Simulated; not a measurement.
Reference: ZnO (F-43m), PBEsol with spin-orbit coupling, rigid bands (plane waves, PAW); axes and stresses refer to this cell.

```yaml
crystal:
  lattice:
    - [0.00000, 2.27432, 2.27432]
    - [2.27432, 0.00000, 2.27432]
    - [2.27432, 2.27432, 0.00000]
  atoms:
    - { symbol: Zn, position: [0.00000, 0.00000, 0.00000] }
    - { symbol: O, position: [0.75000, 0.75000, 0.75000] }
```

The Seebeck coefficient, n-type 1e19 cm⁻³ is -85 μV/K. The hole conductivity mass comes out as 1.79 mₑ and the electron conductivity mass is 0.138 mₑ.

Q: Change: uniaxial stress along [110] of -1 GPa (compression positive). What happens to Seebeck coefficient, n-type 1e19 cm⁻³, hole conductivity mass, electron conductivity mass?

A: Seebeck coefficient, n-type 1e19 cm⁻³ moves little, to -84 μV/K; hole conductivity mass decreases to 1.69 mₑ; electron conductivity mass moves little, to 0.137 mₑ.

Masses are for dilute carriers at 300 K, harmonic means over directions unless an axis is named. Seebeck coefficients are for the stated density at 300 K, with one relaxation time for all states and whether or not that doping can be reached. Stresses and pressures are the targets of the relaxation.  The structure type is held under load, also where the real crystal would transform.

ZnO (F-43m) is not the form stable at room temperature and pressure; it is a metastable, high-pressure, high- or low-temperature or hypothetical form.
